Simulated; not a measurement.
**By hand: energy of one form of Ag over another**

This concerns the energy of one form of Ag over another. The value is E(A) − E(B), in meV per atom.

A: Ag (I4₁/amd), 2 atoms in the cell; this is a structure built by hand that this text hasn't matched to a measured one.
```
Ag
1.0
    0.00000     0.00000     2.78510
   -2.66398     2.66398     1.39255
   -2.66398    -2.66398     1.39255
Ag
2
Direct
  0.00000   0.00000   0.00000
  0.25000   0.50000   0.50000
```

B: Ag (fcc, Fm-3m), 1 atom in the cell. Conventional cell: a = b = c = 4.148 Å, α = β = γ = 90.00°.

Method: PAW, neutral cells at 0 K with nuclei at rest, on structures from PBE. The program runs with its default PAW set. Other levels take these structures, unless marked own geometry. The lattices are those relaxed with PBE, so at other levels the solids can be strained, which adds to the spread. A dispersion term (D3(BJ), or D4 for r2SCAN) was computed beside these levels and is taken off wherever the name lacks it. No phonons were computed, so the higher form may be unstable once its symmetry is let go.

Total energies of the cells in eV, at zero smearing width. They compare only within one column; the weights balance every element.

```csv
cell,atoms,weight,r2SCAN,r2SCAN (own geometry)
A: Ag (I4₁/amd),2,+1,-15207.38799,-15207.40085
B: Ag (fcc),1,−2,-7603.94022,-7603.94578
```

r2SCAN: (-15207.38799) − 2 × (-7603.94022) = 0.492 eV; dividing by 2 atoms gives 246 meV/atom.

r2SCAN (own geometry): (-15207.40085) − 2 × (-7603.94578) = 0.491 eV; dividing by 2 atoms gives 245 meV/atom.

What follows from the r2SCAN value: Against the thermal energy at 300 K, k_BT = 25.9 meV, the difference of 246.2 meV per atom is 9.5 k_BT. To turn the order at 1000 K, where k_BT = 86.2 meV, the higher one would need 2.9 k_B per atom more entropy.
